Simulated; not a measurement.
Take TiBe12 (space group I4/mmm, No. 139; a = 7.299 Å, c = 4.127 Å; a cell from a computed database, its experimental status unchecked) as the base. Axes: x, y, z lie along a, b, c of the conventional cell.

Calculations: PBEsol (PAW; 420 eV plane waves; no spin-orbit coupling).

One thing is altered: every lattice vector is stretched by 2.08 %, atoms relaxed at fixed cell.

Task: Predict the stress tensor and what it implies for the stiffness.

Result: Stress of the strained cell less that of the base (GPa, compression positive):
```
   -7.2     0.0     0.0
    0.0    -7.2     0.0
    0.0     0.0    -6.9
```

Then B = −ΔP/(ΔV/V₀) with ΔV/V₀ = 0.0637 gives secant stiffness values (nonlinear terms included at this strain): B (at held cell shape, above the free-shape value) ≈ 112 GPa.

As a check, the harmonic strain energy −½ V₀ Δσ:ε is 12 meV/atom; the computed energy rise is 13 meV/atom.

Whether these cells are dynamically stable was not tested. The final runs are not spin-polarised.
